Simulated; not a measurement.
Starting geometry of a relaxation of a model of amorphous Ga15Sb35, as a machine-learned potential (CHGNet) left it. It is a model cell: composition and starting density were chosen by hand, and all elements were melted together.

```
CELL_PARAMETERS angstrom
     11.38323     0.00000     0.00000
      0.00000    11.38323     0.00000
      0.00000     0.00000    11.38323
ATOMIC_POSITIONS crystal
  Ga 0.66852 0.37206 0.92791
  Ga 0.76795 0.55885 0.82086
  Ga 0.73745 0.80268 0.14321
  Ga 0.95829 0.82086 0.59720
  Ga 0.60756 0.36256 0.54997
  Ga 0.98269 0.23909 0.18326
  Ga 0.42975 0.04938 0.62833
  Ga 0.17790 0.72913 0.21386
  Ga 0.03529 0.60422 0.56375
  Ga 0.30564 0.10816 0.97973
  Ga 0.14116 0.38262 0.87217
  Ga 0.73101 0.04518 0.41573
  Ga 0.52368 0.04844 0.00703
  Ga 0.53929 0.38327 0.11718
  Ga 0.91776 0.16137 0.67122
  Sb 0.61597 0.75399 0.58212
  Sb 0.23599 0.33929 0.53307
  Sb 0.27095 0.85669 0.71201
  Sb 0.23831 0.79332 0.45735
  Sb 0.04965 0.98130 0.76752
  Sb 0.91020 0.33056 0.83950
  Sb 0.83731 0.47531 0.60370
  Sb 0.54351 0.66616 0.81604
  Sb 0.47044 0.90136 0.42075
  Sb 0.61117 0.17283 0.22434
  Sb 0.54000 0.24918 0.76466
  Sb 0.90270 0.76530 0.84224
  Sb 0.38833 0.83530 0.93993
  Sb 0.41313 0.52130 0.64442
  Sb 0.69445 0.05982 0.66945
  Sb 0.08146 0.64524 0.98693
  Sb 0.81086 0.81144 0.40204
  Sb 0.96974 0.87618 0.20764
  Sb 0.50320 0.86267 0.17054
  Sb 0.07844 0.03603 0.03198
  Sb 0.92480 0.18940 0.41309
  Sb 0.36412 0.55109 0.20782
  Sb 0.73192 0.56063 0.11036
  Sb 0.10508 0.01144 0.41402
  Sb 0.24650 0.13815 0.23272
  Sb 0.18178 0.58880 0.75535
  Sb 0.42873 0.22253 0.40593
  Sb 0.75563 0.46101 0.35562
  Sb 0.52522 0.57215 0.41082
  Sb 0.30486 0.34391 0.06366
  Sb 0.27293 0.21148 0.75541
  Sb 0.73064 0.95077 0.90601
  Sb 0.13933 0.50750 0.36612
  Sb 0.97308 0.48579 0.16410
  Sb 0.79832 0.16752 0.04058
```

Level of theory: PBE-D3(BJ), scalar-relativistic without spin-orbit coupling (plane waves to 420 eV, PAW). Sampling: one k-point at (1/4, 1/4, 1/4); Fermi-Dirac width 0.05 eV; no spin polarisation. The cell may change its volume and shape.

Bonds are counted up to Ga-Ga 2.84 Å, Ga-Sb 3.14 Å, Sb-Sb 3.38 Å.

Q: What does the relaxation do?

A: The energy falls by 228 meV/atom in 65 steps, and the largest force component goes from 0.89 to 0.021 eV/Å. The run converged. The volume changes by -13.5 %, to 1276.1 Å³ (the energy change holds a step of up to some meV/atom where a fresh plane-wave basis is taken at the new cell). Stress components of up to 0.1 GPa stay. Mean coordination at one set of cut-offs (metal atoms count anions alone where O, N, F or Cl are present): Ga 4.67 to 4.73, Sb 4.69 to 5.80.

Q: Which 6 atoms move most, and how (Å, apart from the cell's own change and a common shift)?

A: 
| atom | dx | dy | dz |
|---|---|---|---|
| Sb36 | 1.05 | 1.34 | 1.71 |
| Ga3 | 0.99 | 0.21 | -1.97 |
| Ga4 | -0.20 | 1.00 | -1.91 |
| Ga15 | -0.16 | -1.02 | 1.64 |
| Sb28 | -1.09 | -0.90 | 1.29 |
| Sb37 | -1.36 | -0.13 | 1.22 |
